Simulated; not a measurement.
Functionals compared on H on the 1x1 (111) surface of fcc Pd, one in a 2x2 cell, started at the site 'hollow Pd-Pd-Pd over Pd at depth 4.5 Å', in the program (plane waves, PAW). The structure was relaxed with PBE; the other rows are single points on it, each with its references at the same level. Cutoff 420 eV (500 eV for r2SCAN).

Slab: 17 atoms, 6.8 Å thick at the start under the adsorbate (thin: gaps and levels are the slab's own); k 6x6x1, smearing 0.1 eV, dipole-corrected; 8 atoms held, the rest relaxed; start symmetry kept, larger cells not searched; no spin, no spin-orbit, no U, no dispersion correction. At the end it is bonded to 3 Pd. In PBE it is, or lies within 0.03 eV of, the lowest of the starts that converged. These notes are the PBE run's. Adsorption energies are against ½ H2(g). A negative adsorption energy means that the adsorbate is more stable on the surface than in its reference.

| functional | adsorption energy (eV) | work function of the top face (eV) | change of the work function (eV) | rough cost of the single point |
|---|---|---|---|---|
| PBE | -0.62 | 5.32 | 0.08 | – |
| RPBE | -0.45 | 5.14 | 0.10 | about 80 core-seconds (a rough figure) |
| r2SCAN | -0.70 | 5.35 | 0.12 | very roughly 4 core-minutes |

The program is a quantum-chemistry and plane-wave code.
